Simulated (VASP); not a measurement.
**BAs: transverse stress against strain**

BAs (zinc blende, F-43m, 13.966 Å³/atom and stress up to 0.01 GPa in the relaxed cell, cube axes along x, y and z) under a strain ε along a cube axis (axis z), the other axes held. PBE in VASP (plane waves, PAW), 600 eV, 12×12×12 Γ-centred mesh, Gaussian smearing 0.05 eV; ions are relaxed, or left where forces stay under 0.02 eV/Å, within the symmetry of each cell. Stress is positive for a compressed cell.

Here s stands for strain and y for stress xx.

| strain (%) | stress xx (GPa) |
|---|---|
| -3.00 | ? |
| -1.50 | 1.05 |
| -1.00 | 0.68 |
| -0.50 | 0.33 |
| 0.00 | 0.00 |
| 0.50 | -0.32 |
| 1.00 | -0.62 |
| 1.50 | -0.90 |

### Question
Using a straight line, estimate the missing y at s = -3.00 from the other rows, showing the fit.

### Answer
Means: s 0, y 0.031. About the means, the sum of products is -4.5500 and the sum of squares of s is 7.0000; the slope is their ratio. Least squares gives y = 0.031 - 0.6500·s. Residuals (row less fit): 0.044, -0.001, -0.026, -0.031, -0.026, -0.001, 0.044; standard error 0.035 (degrees of freedom: 5). The slope gives the elastic constant C12 = 65 ± 1 GPa (± standard error of the fit, which holds the terms cut off). At the withheld row, y = 0.031 - 0.6500 × (-3.0) = 1.981 GPa. The calculation gives 2.26 GPa, 0.279 GPa above the prediction (8.8 % of the range of y in the table). The row lies outside the fitted rows, so this is an extrapolation. From the scatter of the fitted rows alone, a prediction at this place has a standard error of 0.055 GPa, so the miss is 5.1 times that.

A polynomial of degree 2 through the 12 other runs of the series gives 2.25 there, so most of the miss is curvature that the fit leaves out. Rows are the converged runs of the series near zero and its far end, less any whose ions stayed unrelaxed beside relaxed ones; series whose fitted rows scatter by over a few per cent of the range, as at a crossing or softening among them, aren't shown in this form. Most that stay on the fit to the last digits aren't either.
